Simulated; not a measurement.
The parent structure is BaTiO₃ (space group Amm2, No. 38).

Space group Amm2 (No. 38); a = 3.9497 Å, b = 5.6571 Å, c = 5.6778 Å, α = 90.00°, β = 90.00°, γ = 90.00°

| atom | site | symmetry | x | y | z |
|---|---|---|---|---|---|
| Ba | 2a | mm2 | 0.0000 | 0.0000 | 0.0037 |
| Ti | 2b | mm2 | 0.5000 | 0.5000 | 0.0165 |
| O | 4e | m.. | 0.5000 | 0.2545 | 0.2358 |
| O | 2a | mm2 | 0.0000 | 0.0000 | 0.4880 |
(The calculation used a cell of 5 atoms; values per cell refer to that cell.)

Calculations: PBEsol, spin-orbit coupling left out.

Carriers are added at fixed cell with a uniform background, and the atoms are then relaxed; the Fermi–Dirac width is that of 300 K.

One change was made to it. Results:

The gap character is indirect, E₀ → Γ; the Fermi level relative to the doped band's edge (positive inside the band; to 0.05 eV) comes out as +0.40 eV; the gap between the host's bands is nearly the same as in the undoped parent (2.15 eV).

### Question
Name the change that was made.
A. holes 2.0×10^21 cm⁻³
B. electrons 2.0×10^22 cm⁻³
C. electrons 5.0×10^21 cm⁻³

### Answer
C, electrons 5.0×10^21 cm⁻³. For comparison, the Fermi level from band edge in the other runs: electrons 2.0×10^22 cm⁻³ gives +1.15 eV; holes 2.0×10^21 cm⁻³ gives +0.10 eV. In both electron-doped runs the atoms relax to a centrosymmetric structure (Cmmm), so the polar distortion is lost; the hole-doped run stays polar (Amm2).

Carriers are added with a uniform compensating background; total energy and stress of such cells depend on the potential's zero and are not compared; many-body gap narrowing is missing at this level. Whether these cells are dynamically stable was not tested. The final runs are not spin-polarised. This is not the structure that BaTiO3 has at room temperature and ambient pressure. Labels are those of the standard path for the cell's own space group.
